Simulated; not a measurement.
The reference is PbTiO$_{3}$ in the cubic perovskite structure (space group Pm-3m, No. 221; a = 3.9350 Å).

Computed with r2SCAN, spin-orbit coupling left out.

Before the change:

The gap between the host's bands is 1.92 eV and the gap character is indirect, X → Γ.

It is then changed as follows: 0.122 electrons added to each cell, a density of 2.0×10^21 cm⁻³, with a uniform compensating background at fixed cell and a 300 K Fermi–Dirac width.

Q: Predict the new Fermi level from band edge, gap between the host's bands and gap character.

A: The Fermi level relative to the doped band's edge (positive inside the band; to 0.05 eV) amounts to +0.15 eV; the gap between the host's bands goes up by 0.21 eV (1.92 eV → 2.13 eV); the gap character stays indirect, X → Γ.

Charged cell with a jellium background: band edges are those of the host's band count, energies are not comparable with the neutral cell, and many-body gap narrowing is missing. With Pb present, leaving out spin-orbit coupling can change the band edges. Stability against distortions was not tested. The final runs are not spin-polarised. Many cubic perovskites are stable only at high temperature; tilts and polar distortions were not tested. This is not the structure that PbTiO3 has at room temperature and ambient pressure.
